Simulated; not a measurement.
System: SnSe (Cmcm, No. 63, 4 atoms in the cell; start COD 9008296; the formula has other measured phases). Method: G0W0@PBEsol (hard PAW, contour deformation).

The cell has the measured lattice parameters. Conventional cell: a = 4.3100 Å, b = 11.7050 Å, c = 4.3180 Å, α = 90.00°, β = 90.00°, γ = 90.00°.

The quasiparticle gap at Γ at a fixed k mesh 2×2×2:

```json
[
 {"response cutoff": "100 eV, 454 empty bands", "value (eV)": "4.258"},
 {"response cutoff": "150 eV, 835 empty bands", "value (eV)": "4.359"},
 {"response cutoff": "200 eV, 1285 empty bands", "value (eV)": "4.399"},
 {"response cutoff": "250 eV, 1796 empty bands", "value (eV)": "4.421"}
]
```

Task: Taking the value to converge with the response cutoff E as E^(−3/2), extrapolate from the last two rows.

Result: With y = y∞ + c/w and weights w = 2828 and 3953 for the last two rows, y∞ = (w2 y2 − w1 y1)/(w2 − w1) = (3953 × 4.421 − 2828 × 4.399)/1125 = 4.476 eV, which lies 0.055 beyond the last row. Successive pairs of rows give 4.480, 4.473, 4.476. The limit also hangs on the law assumed, so its last digits aren't firm.

The other settings are not extrapolated, so this is the limit in one setting alone.

At the last cutoff the smallest gap on this mesh is 0.86 eV, with an edge away from Γ.

Spin–orbit coupling is not included.

Note: filled d or f shells below the valence bands can shift G0W0 gaps through exchange with them, which wasn't tested here.

The program is a quantum-chemistry and plane-wave code.
